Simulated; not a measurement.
A 95-atom cell of N on the O site + O vacancy in monoclinic HfO2, charge +1, off equilibrium (a step of a relaxation). All values below come from PBE, PAW (plane waves to 420 eV). 2×2×2 shifted k-points, no spin polarisation. The relaxation began from host sites, with small random moves.

```
95
Lattice="10.323 0.000 0.003 0.000 10.424 0.000 -1.800 0.000 10.552" Properties=species:S:1:pos:R:3 pbc="T T T"
Hf     1.241     0.230     1.097
Hf     0.751     2.355     3.698
Hf     3.478     2.821     1.539
Hf     3.016     5.018     4.229
O     -0.418     0.902     4.480
O      0.040     1.708     1.835
N      1.472     3.863     5.204
O      1.881     3.892     2.492
O      2.374     1.258     2.757
O      2.821     1.349     0.122
O      4.182     3.513     3.474
O      4.674     4.326     0.798
Hf     0.338     0.216     6.381
Hf    -0.107     2.385     9.009
Hf     2.576     2.866     6.863
Hf     2.109     4.934     9.437
O     -1.326     0.894     9.757
O     -0.868     1.715     7.124
O      0.543     3.880    10.431
O      0.955     3.973     7.751
O      1.447     1.243     7.989
O      1.910     1.366     5.453
O      3.289     3.456     8.706
Hf     1.241     5.443     1.101
Hf     0.794     7.592     3.739
Hf     3.478     8.046     1.547
Hf     3.024    10.192     4.176
O     -0.395     6.161     4.474
O      0.025     6.925     1.844
O      1.433     9.087     5.149
O      1.889     9.167     2.513
O      2.359     6.532     2.740
O      2.814     6.556     0.126
O      4.221     8.710     3.436
O      4.680     9.522     0.801
Hf     0.339     5.436     6.316
Hf    -0.111     7.597     9.022
Hf     2.584     8.045     6.818
Hf     2.132    10.199     9.448
O     -1.312     6.098     9.752
O     -0.872     6.926     7.123
O      0.535     9.076    10.429
O      0.985     9.158     7.784
O      1.489     6.493     7.983
O      1.937     6.567     5.457
O      3.331     8.715     8.723
O      3.775     9.538     6.074
Hf     6.388     0.225     1.103
Hf     5.939     2.383     3.742
Hf     8.637     2.838     1.539
Hf     8.192     4.989     4.187
O      4.744     0.886     4.475
O      5.196     1.720     1.845
O      6.595     3.874     5.162
O      7.051     3.953     2.524
O      7.540     1.269     2.770
O      7.988     1.349     0.125
O      9.392     3.492     3.436
O      9.848     4.317     0.798
Hf     5.497     0.221     6.369
Hf     5.054     2.388     9.017
Hf     7.738     2.829     6.809
Hf     7.284     4.986     9.448
O      3.843     0.890     9.747
O      4.249     1.751     7.111
O      5.697     3.866    10.438
O      6.149     3.950     7.802
O      6.637     1.258     8.038
O      7.087     1.336     5.409
O      8.494     3.502     8.725
O      8.935     4.317     6.086
Hf     6.400     5.441     1.095
Hf     5.946     7.603     3.736
Hf     8.636     8.049     1.546
Hf     8.183    10.195     4.174
O      4.721     6.145     4.441
O      5.188     6.926     1.847
O      6.605     9.090     5.160
O      7.056     9.152     2.521
O      7.538     6.485     2.764
O      7.986     6.551     0.117
O      9.393     8.712     3.432
O      9.843     9.528     0.794
Hf     5.502     5.494     6.390
Hf     5.044     7.590     9.023
Hf     7.745     8.043     6.814
Hf     7.285    10.194     9.450
O      3.850     6.106     9.748
O      4.303     6.971     7.080
O      5.707     9.088    10.427
O      6.155     9.164     7.799
O      6.638     6.480     8.047
O      7.080     6.550     5.410
O      8.494     8.713     8.709
O      8.937     9.539     6.078
```

Question: Which atoms (counted from 1) feel the largest forces, and how much energy is released by the end of this relaxation?

Answer: 
```csv
atom,Fx,Fy,Fz,size (eV/Å)
Hf15,-3.54,-3.08,-1.02,4.80
Hf4,-2.98,0.00,-3.63,4.70
Hf84,3.30,1.20,0.19,3.52
N7,2.64,1.33,0.20,2.96
O76,-0.35,-1.56,2.12,2.66
Hf16,-0.70,1.80,0.59,2.02
```
Relaxation lowers the energy by 3.15 eV.
